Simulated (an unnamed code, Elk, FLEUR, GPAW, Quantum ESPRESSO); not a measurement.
**FeO (Fm-3m, 2 atoms in the cell) computed with different codes at matched settings**

Self-consistent single point.

```yaml
crystal:
  lattice:
    - [0.00000, 2.13377, 2.13377]
    - [2.13377, 0.00000, 2.13377]
    - [2.13377, 2.13377, 0.00000]
  atoms:
    - { symbol: Fe, position: [0.00000, 0.00000, 0.00000], spin: 4.0 }
    - { symbol: O, position: [0.50000, 0.50000, 0.50000] }
```
(The spins are starting values, not results.)

Shared settings, as the unnamed code writes them: kpoints.mp_grid.grid = 18 18 18; scf.occupations.method = fermi_dirac; scf.occupations.width = 0.1 eV. Potentials and cutoffs stand in the table.

```
code                                                                                                          model  size of the net moment (μB/atom)           cutoff
----------------  -------------------------------------------------------------------------------------------------  --------------------------------  ---------------
unnamed                                                                     PBEsol, default PAW files made with PBE                              2.00          default
Quantum ESPRESSO                                               PBEsol, GBRV 1.5 ultrasoft (PBESOL) pseudopotentials                              2.00            50 Ry
GPAW                                                          PBEsol, GPAW PAW datasets PBEsol (made by gpaw-setup)                              2.00           900 eV
Elk               PBEsol, all-electron FP-LAPW, Elk's shipped species files, APW+lo basis with extra local orbitals                              1.99       rgkmax 7.5
FLEUR                                               PBEsol, all-electron FLAPW (FLEUR), scalar-relativistic valence                              2.00  Kmax 4.4 1/bohr
```

All runs are ferromagnetic: with one Fe in the cell, no antiferromagnetic order of the Fe atoms fits. FeO's ground state is antiferromagnetic and needs a larger cell. The moment is averaged over both atoms, Fe and O.

The spread over the programs that give each value: size of the net moment within 0.01 μB/atom.

Elk and FLEUR treat all electrons, but the usual bases taken here (sphere radii, linearisation, local orbitals, empty states) were not tested for convergence, so the values are no reference for the others. 

The starting cell comes from a database of computed structures (which also holds hypothetical and non-ambient phases and stackings), without a prior relaxation at this level. Its lattice was rescaled by a random factor within 2.5 % of one.

Keys are those of the unnamed code.
